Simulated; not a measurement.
The reference is BN in the zinc blende structure (space group F-43m, No. 216; a = 3.605 Å). Axes: x, y, z lie along the cube axes.

The change: uniaxial strain ε_zz = −5.48 %, all other strain components held at zero, atoms relaxed at fixed cell.

Levels (PAW, earlier PAW set): PBEsol (420 eV, no spin-orbit coupling); r2SCAN (500 eV, no spin-orbit coupling); HSE06 (420 eV, no SOC); PBEsol+SOC (420 eV, with spin-orbit coupling); HSE06+SOC (420 eV, spin-orbit coupling included).

One geometry, relaxed with PBEsol, under each level:

The valence-band top lists the three highest levels at Γ (Kramers pairs under SOC), from the VBM.

| level | band gap | lowest conduction level above the VBM at special points | valence-band top at Γ | electron mass | hole mass | pressure |
|---|---|---|---|---|---|---|
| PBEsol | 3.34 eV | M 3.34 eV; X 4.37 eV; S 5.48 eV; S₀ 5.48 eV | 0.00, -0.53, -0.53 eV | 0.77 mₑ along k, 0.30 mₑ across (at M) | 0.55 mₑ along z, 0.48 mₑ across (at Γ) | 23.93 GPa |
| r2SCAN | (withheld) | (withheld) | – | (withheld) | (withheld) | (withheld) |
| HSE06 | 4.83 eV | M 4.83 eV; X 5.89 eV; S 7.07 eV; Γ 10.30 eV | – | – | – | – |
| PBEsol+SOC | 3.34 eV | M 3.34 eV; X 4.37 eV; S 5.48 eV; S₀ 5.48 eV | 0.00, -0.52, -0.54 eV | 0.77 mₑ along k, 0.30 mₑ across (at M) | 0.55 mₑ along z, 0.48 mₑ across (at Γ) | 23.93 GPa |
| HSE06+SOC | 4.83 eV | M 4.83 eV; X 5.89 eV; S 7.07 eV; Γ 10.30 eV | 0.00, -0.53, -0.55 eV | – | – | – |

Question: Give the withheld r2SCAN results.

Answer: 
- r2SCAN, band gap: 4.03 eV
- r2SCAN, lowest conduction level above the VBM at special points: M 4.03 eV; X 5.10 eV; S 6.22 eV; S₀ 6.22 eV
- r2SCAN, electron mass: 0.76 mₑ along k, 0.30 mₑ across (at M)
- r2SCAN, hole mass: 0.52 mₑ along z, 0.48 mₑ across (at Γ)
- r2SCAN, pressure: 25.83 GPa

Single points use the geometry relaxed with PBEsol. Their cutoffs differ, which shifts pressures a little. The hybrid gap comes from the SCF mesh plus the semilocal run's edge points and a few special points and is an upper bound. The spin-orbit shifts are approximate. Masses are band curvatures over ±0.01 Å⁻¹ around the edge. Along k means along the line from Γ to the band edge. No phonon test of stability was made. Labels are those of the standard path for the cell's own space group.
